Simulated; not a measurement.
The structure below was relaxed with PBEsol-D3(BJ)/PAW, no SOC.

```
CELL_PARAMETERS angstrom
      3.23168     0.00000     0.00000
     -1.61584     2.79872     0.00000
      0.00000     0.00000     6.84595
ATOMIC_POSITIONS crystal
  Se 0.66667 0.33333 0.25447
  W  0.33333 0.66667 0.50000
  Se 0.66667 0.33333 0.74553
```

Task: Find the space group and the Wyckoff positions.

Result: Space group P-6m2 (No. 187); a = b = 3.2317 Å, c = 6.8460 Å, α = β = 90.00°, γ = 120.00°

```tsv
atom	site	symmetry	x	y	z
Se	2i	3m.	0.6667	0.3333	0.2545
W	1d	-6m2	0.3333	0.6667	0.5000
```

Task: Describe the coordination.

Result: The crystal has 3 atoms in its conventional cell. Lattice parameters: a = b = 3.2317 Å, c = 6.8460 Å, α = β = 90.00°, γ = 120.00°. Se is coordinated by 3 W at 2.511 Å (trigonal pyramidal). W is coordinated by 6 Se at 2.511 Å (trigonal prismatic). (Neighbours: up to the widest gap in distance over summed covalent radii, below 1.35, at either atom; cation-cation and far metal-metal contacts left out.)

With W present, leaving out spin-orbit coupling can change the band edges. No phonon test of stability was made. The cell was made from WSe$_{2}$ in the 2H-MoS2 type structure (space group P6_3/mmc, No. 194; layered, stacked along the Cartesian z axis) by this change: the layers are restacked (one layer a cell, next layer not shifted, start P-6m2; a/√3 is a third of the long diagonal of a hexagonal layer's cell, and shifts in brackets are in units of the in-plane vectors) and relaxed.
